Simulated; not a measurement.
Model: wurtzite AlN(10-10), 3x2 cell, 3 double layers, lowest double layer fixed; cell 9.3 x 10.0 Å; about 6 Å thick over the host's atoms, 24 atoms held. Level of theory: PBE-D3(BJ) (plane waves to 420 eV, PAW). k mesh 1 x 1 x 1. The slab states were run without spin polarisation. Slab thickness, cell and mesh are as stated and are not converged limits. Energies are static: no zero-point or thermal part. Each state was relaxed from one prepared geometry.

One C2H4 a cell is brought to wurtzite AlN(10-10). Relaxed result near the molecule:

```csv
atom,x (Å),y (Å),z (Å)
Al(2),1.562,2.443,6.443
N(24),3.115,1.833,7.199
Al(26),4.667,2.443,6.440
N(36),3.114,6.857,7.192
Al(37),3.116,5.065,7.133
C(a0),3.120,3.817,9.472
C(a1),3.150,5.162,9.595
H(a2),4.025,3.214,9.397
H(a3),2.184,3.256,9.442
H(a4),4.089,5.718,9.657
H(a5),2.242,5.760,9.693
```

Task: What is the adsorption energy against the free C2H4 and the slab before, and how much of it is dispersion?

Result: -0.82 eV (negative: bound); the D3 term gives -0.38 eV of it. Its closest contacts to the rest of the cell: C(a1)...Al(37) 2.46 Å, C(a0)...Al(37) 2.65 Å, H(a2)...N(24) 2.75 Å.
